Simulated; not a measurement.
**TiSi2 (Fddd): the defect Si vacancy**

These are PBE, PAW (plane waves to 420 eV) values and carry that method's errors. Details: 48-site cell; 4×5×4 shifted k-points; start: the Si site; no Hubbard U; not converged in cell size; the relaxation kept the symmetry of the starting site; flagged in the runs: a host that isn't quite at rest in this cell.

Neighbours after relaxation, in Å: of the emptied site: Si 2.53, Si 2.53, Ti 2.53, Ti 2.53, Si 2.58.

Formation energies E_f are those of the neutral cell. Chemical conditions: Si-rich (Δμ(Si) = 0.00 eV; only phases computed here count, gases as isolated molecules at 0 K); Ti-rich (Δμ(Si) = -0.13 eV, bounded by TiSi (Pnma); only phases computed here count, gases as isolated molecules at 0 K). Reference phases: Si: silicon.

```json
[
 {"charge": "0", "moment (μB)": "not spin-polarised", "largest move off a lattice site (Å)": "0.12", "E_f, Si-rich (eV)": "2.46", "E_f, Ti-rich (eV)": "2.33"}
]
```

Flagged in the runs: a host that isn't quite at rest in this cell.

All states together cost roughly 40 core-minutes.
